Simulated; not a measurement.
Consider Sn (space group I4_1/amd, No. 141; a = 5.886 Å, c = 3.184 Å).

The values are results of r2SCAN (PAW; 500 eV plane waves; without spin-orbit coupling), not measurements.

Base values:

The lattice parameter a is 5.886 Å.

It is then changed as follows: every Sn is replaced by Cd, then cell and atoms are relaxed.

Problem. How does this affect the lattice parameter a?

Solution. The lattice parameter a shrinks by 0.047 Å (5.886 Å → 5.839 Å).

No phonon test of stability was made. As relaxed here, Cd is a hypothetical phase, not in the database extracts checked.
